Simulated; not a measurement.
Base system: LiBr in the rock salt structure (space group Fm-3m, No. 225).

```
LiBr
1.0
    0.00000     2.75554     2.75554
    2.75554     0.00000     2.75554
    2.75554     2.75554     0.00000
Br Li
1 1
Direct
  0.00000   0.00000   0.00000
  0.50000   0.50000   0.50000
```

Cartesian axes are those of the cell as printed.

Level of theory: PBE (plane waves to 420 eV, PAW, no spin-orbit coupling).

Strains are applied to the cell and any free atomic positions relax; under biaxial strain the out-of-plane vector relaxes too.

One change was made to it. Results:

```tsv
quantity	base	after
band gap	4.91 eV	4.78 eV
electron mass	0.35 mₑ (at Γ)	0.35 mₑ (at Γ)
pressure (mean of the normal stresses, compression positive)	0.00 GPa	-0.54 GPa
```

Question: Name the change that was made.
A) biaxial strain +4.31 %, plane normal [001], relaxed out of plane
B) uniaxial strain ε_zz = +2.31 %
C) isotropic strain +3.87 %

Answer: B, uniaxial strain ε_zz = +2.31 %. For comparison, the band gap in the other runs: isotropic strain +3.87 % gives 4.47 eV; biaxial strain +4.31 %, plane normal [001], relaxed out of plane gives 4.64 eV.

Effective masses come from finite differences of ±0.01 Å⁻¹. Semilocal Kohn–Sham gaps tend to fall short of experiment. Whether these cells are dynamically stable was not tested.

The program is a quantum-chemistry and plane-wave code.
